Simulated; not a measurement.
YN, pressure series

The reference is YN in the rock salt structure (space group Fm-3m, No. 225).

```xyz
2
Lattice="0.0000 2.4478 2.4478 2.4478 0.0000 2.4478 2.4478 2.4478 0.0000" Properties=species:S:1:pos:R:3 pbc="T T T"
Y      0.0000     0.0000     0.0000
N      2.4478     2.4478     2.4478
```

Cell and atoms are relaxed at each pressure.

Calculations: plane-wave PAW DFT at the r2SCAN level (unnamed code 500 eV), no spin-orbit coupling.

Notes on the quantities. enthalpy: H = E + PV relative to the base's energy.

```tsv
case	lattice parameter a	width of the top valence band	band gap	enthalpy	electron mass
base	4.896 Å	2.28 eV	0.58 eV	–	1.3 mₑ along k, 0.15 mₑ across (at X)
pressure −2 GPa	4.916 Å	2.25 eV	0.60 eV	-0.18 eV/atom	1.3 mₑ along k, 0.15 mₑ across (at X)
pressure −1 GPa	4.906 Å	2.27 eV	0.59 eV	-0.09 eV/atom	1.3 mₑ along k, 0.15 mₑ across (at X)
pressure 0.9 GPa	4.887 Å	2.30 eV	0.57 eV	+0.08 eV/atom	1.3 mₑ along k, 0.15 mₑ across (at X)
pressure 2.1 GPa	4.876 Å	2.32 eV	0.56 eV	+0.19 eV/atom	1.3 mₑ along k, 0.14 mₑ across (at X)
pressure 4.5 GPa	4.855 Å	2.36 eV	0.54 eV	+0.41 eV/atom	1.3 mₑ along k, 0.14 mₑ across (at X)
pressure 9 GPa	4.818 Å	2.42 eV	0.50 eV	+0.80 eV/atom	1.2 mₑ along k, 0.13 mₑ across (at X)
pressure 15 GPa	4.774 Å	2.51 eV	0.44 eV	+1.32 eV/atom	1.2 mₑ along k, 0.12 mₑ across (at X)
pressure 22.5 GPa	4.725 Å	2.60 eV	0.38 eV	+1.95 eV/atom	1.2 mₑ along k, 0.11 mₑ across (at X)
pressure 30 GPa	4.682 Å	2.69 eV	0.31 eV	+2.56 eV/atom	1.2 mₑ along k, 0.093 mₑ across (at X)
```

Load acts through the strain it causes; cell and atoms are relaxed under it. Effective masses come from finite differences of ±0.01 Å⁻¹. Along k means along the line from Γ to the band edge. Stability against distortions was not tested. No other phases were tried under pressure.
